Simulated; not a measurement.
Given:

```xyz
4
Lattice="3.7494 0.0000 0.0000 1.8747 3.2471 0.0000 0.0000 0.0000 19.7483" Properties=species:S:1:pos:R:3 pbc="T T T"
Se     3.7494     2.1647     7.4968
Ga     1.8747     1.0824     8.6583
Ga     1.8747     1.0824    11.0900
Se     3.7494     2.1647    12.2515
```

No spin polarisation.

Level of theory: r2SCAN+rVV10, scalar-relativistic without spin-orbit coupling. Settings: 10×10×1 k-points, 0.05 eV Fermi–Dirac smearing. The cell is a slab with vacuum along z.

Predict the gap character and electron mass.

The gap character comes out as indirect, K–Γ (79 % along) → Γ and the electron mass (in plane) is 0.17 mₑ (at Γ).

Masses are band curvatures over ±0.01 Å⁻¹ around the edge. Stability against distortions was not tested. The cell was made from GaSe in the beta-GaS type structure (space group P6_3/mmc, No. 194; layered, stacked along the Cartesian z axis) by this change: a free-standing slab of 1 layer (4 atoms, 4 a layer) is cut normal to the stacking axis, with 15 Å of vacuum and the in-plane cell relaxed.
